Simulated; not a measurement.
Cell and atoms of amorphous Si24O50Sn:

```
CELL_PARAMETERS angstrom
     10.39216     0.18766     0.40034
      0.18766    10.26937     0.15686
      0.40034     0.15686    10.60258
ATOMIC_POSITIONS crystal
  Si 0.07785 0.58389 0.47358
  Si 0.40327 0.43188 0.04784
  Si 0.02291 0.30186 0.43992
  Si 0.07635 0.73592 0.83579
  Si 0.94802 0.52827 0.75118
  Si 0.28271 0.14860 0.39146
  Si 0.23394 0.92798 0.92521
  Si 0.69875 0.36104 0.05710
  Si 0.31736 0.54524 0.79014
  Si 0.03506 0.73725 0.23123
  Si 0.77146 0.32647 0.31180
  Si 0.34055 0.12380 0.10338
  Si 0.96686 0.91790 0.66532
  Si 0.32701 0.73010 0.11253
  Si 0.21482 0.06098 0.66608
  Si 0.79456 0.29579 0.79607
  Si 0.76861 0.83559 0.24013
  Si 0.54821 0.90558 0.09371
  Si 0.34710 0.54926 0.56908
  Si 0.49601 0.32420 0.46681
  Si 0.83504 0.56813 0.16306
  Si 0.73651 0.89471 0.52387
  Si 0.61552 0.14213 0.64390
  Si 0.05637 0.27926 0.73450
  O  0.09145 0.85816 0.93029
  O  0.98507 0.61495 0.15132
  O  0.55125 0.41733 0.08726
  O  0.19708 0.63251 0.85295
  O  0.05978 0.42354 0.79495
  O  0.81237 0.45254 0.76193
  O  0.29566 0.06173 0.52545
  O  0.28405 0.44518 0.67745
  O  0.94489 0.64979 0.84989
  O  0.23117 0.61103 0.48896
  O  0.98496 0.57847 0.60494
  O  0.60621 0.83187 0.96431
  O  0.18504 0.76664 0.18491
  O  0.34011 0.28584 0.08174
  O  0.89177 0.90361 0.53824
  O  0.38351 0.26687 0.38821
  O  0.80512 0.47979 0.29184
  O  0.67198 0.94016 0.17262
  O  0.89170 0.25779 0.38033
  O  0.46243 0.48023 0.48086
  O  0.74076 0.69691 0.17829
  O  0.70348 0.28158 0.92722
  O  0.92574 0.85778 0.21731
  O  0.56777 0.05626 0.76971
  O  0.33012 0.80890 0.97333
  O  0.44911 0.80106 0.17132
  O  0.86129 0.93615 0.78775
  O  0.06703 0.44861 0.39803
  O  0.63858 0.30957 0.39774
  O  0.93219 0.21772 0.81818
  O  0.27513 0.96425 0.77470
  O  0.39848 0.64079 0.68141
  O  0.74725 0.26761 0.17362
  O  0.67129 0.80427 0.64143
  O  0.66978 0.04284 0.53134
  O  0.47956 0.04897 0.06373
  O  0.00723 0.29808 0.59242
  O  0.79699 0.48404 0.04391
  O  0.23656 0.05582 0.01542
  O  0.19552 0.20252 0.73499
  O  0.71981 0.83128 0.38955
  O  0.06471 0.03660 0.63974
  O  0.73081 0.23450 0.67837
  O  0.34275 0.56874 0.11351
  O  0.39495 0.46536 0.89639
  O  0.13451 0.19981 0.38849
  O  0.49886 0.23884 0.59913
  O  0.31064 0.08087 0.25371
  O  0.02777 0.70118 0.38210
  O  0.07164 0.79825 0.69247
  Sn 0.67465 0.89742 0.80165
```

Methods: PBE, scalar-relativistic without spin-orbit coupling; r2SCAN, scalar-relativistic without spin-orbit coupling; HSE06, scalar-relativistic without spin-orbit coupling. Neutral PBE cell, which sets geometry, pressure and energy: sampling: a 2×2×2 Γ-centred mesh; Fermi-Dirac width 0.02 eV; no spin polarisation. Exact exchange is cut at the faces of this 10 Å cell, which leaves hybrid gaps a finite-size error.

It comes from a melt-quench run on a machine-learned potential (CHGNet), relaxed afterwards by DFT. O atoms were pushed apart under 1.9 Å during the dynamics, to hinder bonds among them. The hot cell started wider than the set density and was brought back towards it in steps. It is the lowest in DFT energy of 2 quenches. It is a model cell: composition and starting density were chosen by hand, and all elements were melted together. No dispersion term was used. Its density started from a set value of 2.34 and ended at 2.34 g/cm³. The simulated quench (nominally 400 K/ps over its main leg) is rapid and tends to freeze in more defects than a deposited or slowly cooled glass has. Values belong to this one cell and scatter from quench to quench. The volume was held where the preparation left it and the shape relaxed.

Give the pressure, the energy against reference phases and the spacing of the highest filled and lowest empty levels.


| Property | Value |
|---|---|
| Pressure on a 2×2×2 Γ-centred mesh | 0.29 GPa |
| Largest force and stress component on that mesh (the relaxation ran on the zone centre alone) | 0.02 eV/Å and 0.3 GPa |
| Energy relative to alpha cristobalite + rutile SnO2 (lowest mix at this level among the phases computed, not always the ambient ones) | 128 meV/atom |
| Level gap on a 2×2×2 Γ-centred mesh (PBE) | 3.69 eV |
| Level gap at the zone centre (PBE) | 3.69 eV |
| Level gap at the zone centre (r2SCAN) | 4.32 eV |
| Level gap at the zone centre (HSE06) | 5.58 eV |

At PBE and the zone centre, how localised are the states just below and above the Fermi level (participation number: the atoms over which a state spreads)?

The highest filled state is spread over 5.8 atoms' worth, largest on O29, with weights by element (charge in smoothed Voronoi cells) O 0.96, Si 0.04, Sn 0.00. The lowest empty state is spread over 6.1 atoms' worth, largest on Sn75, with weights by element (charge in smoothed Voronoi cells) O 0.60, Sn 0.32, Si 0.08.

At PBE the levels at both edges of the gap are localised at the zone centre: the filled one on a few O atoms, the empty one on Sn75 and O atoms.

Cut-offs for bonds: Si-Si 2.60 Å, Si-O 1.90 Å, Si-Sn 2.75 Å, O-O 1.58 Å, O-Sn 2.46 Å, Sn-Sn 3.06 Å. Two cations that share two anions don't count as bonded, nor two that share one unless they lie closer than Si-Si 2.38 Å, Si-Sn 2.68 Å, Sn-Sn 2.97 Å.

Added carriers, by PBE, scalar-relativistic without spin-orbit coupling on the zone centre alone. Charged cells keep the cell fixed and stand in a uniform background, with no image correction, at a width of 0.01 eV; where the count is odd the moment is locked at 1 μB, unless the neutral cell bore moments. Each starts from the undistorted neutral geometry alone. PBE's self-interaction favours spread-out carriers, so it can miss traps that a hybrid finds.

What happens at PBE when the cell takes an extra electron and the atoms relax?

Relaxation lowers the charged cell by 0.71 eV. The largest moves are Sn75 0.43 Å, O58 0.32 Å, O48 0.29 Å, O36 0.26 Å. The level that holds the added charge spreads over 4.4 atoms' worth, most on Sn75 (weight 0.41): a localised (trapped) carrier, which neighbours of that atom can share. No bond crosses its cut-off with a change of over 0.15 Å (metal-metal contacts aside). Made neutral again at that geometry, the cell lies +1.11 eV from the neutral start.

What happens at PBE when the cell takes a hole and the atoms relax?

Relaxation lowers the charged cell by 0.11 eV. The largest moves are O40 0.14 Å, O53 0.12 Å, O29 0.10 Å, O44 0.10 Å. The level that was emptied spreads over 9.1 atoms' worth, most on O29 (weight 0.22): a partly localised carrier. No bond crosses its cut-off with a change of over 0.15 Å (metal-metal contacts aside). Made neutral again at that geometry, the cell lies +0.28 eV from the neutral start.
